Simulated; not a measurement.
Band offsets of HgS less MgSe at a (001) junction, both in the zinc blende type (MgSe and HgS held in this type, which need not be the stable form) on the lattice of Ge, plain interfaces, from a 6/6 superlattice relaxed at PBE. Every level ran on that geometry; hybrids on coarser meshes.

Levels used, each named beside its values: PBE (plane waves to 420 eV, PAW); HSE06 (plane waves to 420 eV, PAW); HSE06 with spin-orbit coupling (plane waves to 420 eV, PAW). Geometries and values that name no level are of the first. Values not marked SOC have no spin–orbit coupling. Its k-point mesh 8×8×1, Fermi–Dirac width 0.01 eV. HSE06 ran on meshes of its own (5×5×3, 4×4×1, 4×4×3); its edges and gaps are taken over the mesh and over extra points off it, mostly where PBE has its edges.

| level | valence offset (eV) | conduction offset (eV) | alignment |
|---|---|---|---|
| HSE06 | +0.85 | -2.42 | – |
| HSE06+SOC | +0.77 | -2.38 | type I |
